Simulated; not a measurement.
LaB3Si3 (model structure, started from the SrB3C3 type, Pm-3n, No. 223, 14 atoms in the cell) was calculated with HSE06 (plane waves, PAW).

The input as run:

Input:
```yaml
crystal:
  lattice:
    - [5.7697049215, 0.0, 0.0]
    - [0.0, 5.7697049215, 0.0]
    - [0.0, 0.0, 5.7697049215]
  atoms:
    - { symbol: La, position: [0.5, 0.5, 0.5] }
    - { symbol: La, position: [0.0, 0.0, 0.0] }
    - { symbol: B, position: [0.25, 0.0, 0.5] }
    - { symbol: B, position: [0.5, 0.25, 0.0] }
    - { symbol: B, position: [0.5, 0.75, 0.0] }
    - { symbol: B, position: [0.75, 0.0, 0.5] }
    - { symbol: B, position: [0.0, 0.5, 0.75] }
    - { symbol: B, position: [0.0, 0.5, 0.25] }
    - { symbol: Si, position: [0.25, 0.5, 0.0] }
    - { symbol: Si, position: [0.0, 0.25, 0.5] }
    - { symbol: Si, position: [0.0, 0.75, 0.5] }
    - { symbol: Si, position: [0.75, 0.5, 0.0] }
    - { symbol: Si, position: [0.5, 0.0, 0.75] }
    - { symbol: Si, position: [0.5, 0.0, 0.25] }
basis:
  ecutwfc: 460
  ecutrho_ratio: 4
  xc_grid: 2
kpoints:
  mp_grid: { grid: [6, 6, 6] }
hamiltonian:
  xc: hse06
  dispersion: none
  pseudopotentials: { kind: paw }
scf:
  occupations: { method: fermi_dirac, width: 0.05 }
  convergence: { dr2_threshold: 0.0000000014 }
output:
  forces: true
  stress: true
  eigenvalues: true
```

### Question
How many irreducible k-points, plane waves at Γ does the program set up, and what pressure does the run end with?

### Answer
20 irreducible k-points, 4337 plane waves at Γ; P = 1.23 GPa, so the cell is compressed on average and its volume would grow at this level.

Excerpt of the program's output:

```
WARN output.stress: scf.exx.energy_threshold = 1e-6 eV is looser than the 1.4e-7 eV advised for a stress under a hybrid functional (1e-8 eV for each atom of …
Crystal: 14 atoms, lattice volume = 192.071 Å³
Basis set: ecut = 460 eV, 4337 PW (Γ), exchange–correlation on 90×90×90 points (8 copies of the dense FFT grid, shifted against one another)
Bands: 46, of which v1, the nominal top of the filled ones, is band 32 counted from 1 (31 counted from 0)
Symmetry: 48 space group operations
Space group: Pm-3n (ITA 223), of the structure as read, at distance tolerance 5.8e-5 Å
k-points: 20 of 216
SCF iter   1: F=—  HF=-17252.194927 eV  |F-HF|=—  |Δ(HF+E_count)|=         —  Δρ=9.98e-3  dr2=4.77e-1
SCF iter   2: F=—  HF=-17252.093121 eV  |F-HF|=—  |Δ(HF+E_count)|=   1.02e-1  Δρ=3.23e-3  dr2=5.62e-2
  ...
SCF 1 converged in 12 iterations: F = -17252.089257 eV  dr2 = 1.54e-10
Crystal: 14 atoms, lattice volume = 192.071 Å³
Initial density: handed on by an earlier stage of this run
Crystal: 14 atoms, lattice volume = 192.071 Å³
SCF iter   5: F=—  HF=-17264.447515 eV  |F-HF|=—  |Δ(HF+E_count)|=   1.10e-7  Δρ=1.36e-6  dr2=4.01e-9
SCF iter   6: F=-17264.447515 eV  HF=-17264.447515 eV  |F-HF|=1.16e-10  |Δ(HF+E_count)|=   1.15e-9  Δρ=3.00e-7  dr2=9.60e-10
SCF 3 converged in 6 iterations: F = -17264.447515 eV  dr2 = 9.60e-10
Free energy (F): -17264.447515 eV
Internal energy: -17264.431763 eV  (E = F + TS)
E sigma→0 (E₀):  -17264.439639 eV
Fermi energy:    11.732068 eV
--- Forces (eV/Å), atoms counted from 1 ---
  atom   1  La    -0.00000000     0.00000000     0.00000000
  atom   2  La    -0.00000000    -0.00000000     0.00000000
  atom   3  B      0.00000000    -0.00000000     0.00000000
  atom   4  B     -0.00000000     0.00000000     0.00000000
  atom   5  B      0.00000000     0.00000000     0.00000000
  atom   6  B     -0.00000000     0.00000000     0.00000000
  atom   7  B      0.00000000     0.00000000     0.00000000
  atom   8  B     -0.00000000     0.00000000     0.00000000
  atom   9  Si     0.00000000     0.00000000     0.00000000
  atom  10  Si     0.00000000    -0.00000000     0.00000000
  atom  11  Si     0.00000000    -0.00000000     0.00000000
  atom  12  Si    -0.00000000    -0.00000000     0.00000000
  atom  13  Si     0.00000000     0.00000000    -0.00000000
  atom  14  Si     0.00000000     0.00000000     0.00000000
--- Stress (GPa, compression-positive) ---
        1.225875       0.000000       0.000000
        0.000000       1.225875       0.000000
        0.000000       0.000000       1.225875
  P = ⅓ Tr σ = 1.2259 GPa (12.259 kbar)
```

The PAW data were made under PBE.

Note: the run warned that the count of filled bands differs between k points. Note: PBE has no gap here, and this HSE06 run finds none on its mesh either. Note: the relaxation could raise the start's symmetry but not lower it, so the cell can be a saddle point. Note: cell and atoms aren't relaxed at this level (pressure 1.2 GPa).

A model structure was made by putting elements into a prototype or built by hand; it is no filed structure, need not be a known phase, and can be a saddle point held by its symmetry.
